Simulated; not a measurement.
The reference is P in the black-P type structure (space group Cmce, No. 64; layered, stacked along the Cartesian y axis).

```yaml
crystal:
  lattice:
    - [1.65108, -5.34538, 0.00000]
    - [1.65108, 5.34538, 0.00000]
    - [0.00000, 0.00000, 4.46666]
  atoms:
    - { symbol: P, position: [0.40092, 0.59908, 0.58510] }
    - { symbol: P, position: [0.59908, 0.40092, 0.41490] }
    - { symbol: P, position: [0.90092, 0.09908, 0.91490] }
    - { symbol: P, position: [0.09908, 0.90092, 0.08510] }
```

The other end (x = 1) is As (space group Cmce, No. 64; a model cell; layered, stacked along the Cartesian y axis): 23.53 Å³/atom, gap zero; this end may not be an ambient phase.

Computed with r2SCAN+rVV10 (PAW; 500 eV plane waves; no SOC).

For the base:

* **Volume per atom**: 19.71 Å³

It is then changed as follows: As replaces 62.5 % of the P, ordered in a cell of 8 atoms (starting symmetry Cm) and fully relaxed.

Tabulated Pauling electronegativity and covalent radius: P 2.19, 1.07 Å; As 2.18, 1.19 Å.

Starting cell:

```yaml
crystal:
  lattice:
    - [-3.43044, 0.00000, 0.00000]
    - [1.71522, -5.55303, 0.00000]
    - [0.00000, 0.00000, 9.28035]
  atoms:
    - { symbol: As, position: [0.40092, 0.80185, 0.29255] }
    - { symbol: As, position: [0.40092, 0.80185, 0.79255] }
    - { symbol: As, position: [0.59908, 0.19815, 0.20745] }
    - { symbol: P, position: [0.59908, 0.19815, 0.70745] }
    - { symbol: P, position: [0.90092, 0.80185, 0.45745] }
    - { symbol: As, position: [0.90092, 0.80185, 0.95745] }
    - { symbol: As, position: [0.09908, 0.19815, 0.04255] }
    - { symbol: P, position: [0.09908, 0.19815, 0.54255] }
```

### Question
Estimate the effect on the mixing energy.

### Answer
The mixing energy comes out as +0.03 eV/atom (to 0.01 eV only: unlike meshes or grids).

### Question
Estimate the effect on the volume per atom.

### Answer
The volume per atom goes up by 2.43 Å³ to 22.14 Å³.

These are small ordered cells, not random alloys; other orderings at the same x differ. Whether these cells are dynamically stable was not tested. Gaps under 0.05 eV, about the width of the smearing, are given as zero. This is not the structure that As has at room temperature and ambient pressure. The zero or small gap of As5P3 and P can change with the level of theory.
